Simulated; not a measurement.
Consider Cu vacancy in Cu3Pt (Pm-3m), neutral cell. Method: PBE, PAW (plane waves to 420 eV).

Settings: 32 host sites, the relaxed PBE lattice, a 2×2×2 k-point mesh shifted by half a step, smearing 0.10 eV, spin-restricted, no image-charge correction. Static, classical nuclei. Spin-orbit coupling is left out. Forms of the defect that were not tried may lie lower.

Barriers: single points on a 4×4×4 k-point mesh shifted by half a step at the bands' geometries (they differ from the bands' own by up to 0.22 eV, and are uncertain by about as much).

The step: one Cu atom jumps into the vacancy from a nearby Cu site. Atoms about the jump, Cartesian Å from the middle of the jump, before and after:

```
atom     x0     y0     z0     x1     y1     z1
----  -----  -----  -----  -----  -----  -----
Cu1   -0.91   0.91   0.00   0.91  -0.91   0.00
Cu2   -0.92  -0.93   1.85  -0.93  -0.92   1.85
Cu3   -0.92  -0.93  -1.85  -0.93  -0.92  -1.85
Pt4    0.93   0.91  -1.84   0.91   0.93  -1.84
Pt5    0.93   0.91   1.84   0.91   0.93   1.84
Cu6   -2.79  -0.93   0.00  -2.78  -0.92   0.00
Cu7   -0.92  -2.78   0.00  -0.93  -2.79   0.00
Cu8    0.93   2.80   0.00   0.92   2.78   0.00
Cu9    2.78   0.92   0.00   2.80   0.93   0.00
Pt10  -2.79   0.93  -1.86  -2.77   0.94  -1.84
Pt11  -2.79   0.93   1.86  -2.78   0.93   1.84
Pt12   0.94  -2.77   1.84   0.93  -2.79   1.86
Pt13   0.93  -2.78  -1.84   0.93  -2.79  -1.86
Cu14   2.79  -0.93   1.85   2.80  -0.93   1.86
Cu15   2.78  -0.93  -1.85   2.80  -0.93  -1.85
Cu16  -0.93   2.80  -1.86  -0.93   2.79  -1.85
Cu17  -0.93   2.80   1.85  -0.93   2.78   1.85
```

Q: Predict the transition state.

A: 
| atom | x | y | z |
|---|---|---|---|
| Cu1 | -0.13 | -0.13 | -0.01 |
| Cu2 | -0.96 | -0.96 | 2.05 |
| Cu3 | -0.96 | -0.96 | -2.07 |
| Pt4 | 0.96 | 0.95 | -1.97 |
| Pt5 | 0.96 | 0.95 | 1.95 |
| Cu6 | -2.73 | -0.92 | -0.01 |
| Cu7 | -0.92 | -2.73 | -0.01 |
| Cu8 | 0.91 | 2.75 | -0.01 |
| Cu9 | 2.75 | 0.91 | -0.01 |
| Pt10 | -2.76 | 0.93 | -1.83 |
| Pt11 | -2.76 | 0.93 | 1.81 |
| Pt12 | 0.94 | -2.76 | 1.81 |
| Pt13 | 0.94 | -2.76 | -1.83 |
| Cu14 | 2.79 | -0.92 | 1.81 |
| Cu15 | 2.79 | -0.92 | -1.82 |
| Cu16 | -0.92 | 2.79 | -1.83 |
| Cu17 | -0.92 | 2.79 | 1.81 |
It lies 0.76 eV above the start and 0.76 eV above the end. The saddle point's order was not checked, and it lies on a symmetry element of the cell, where a band can be held.
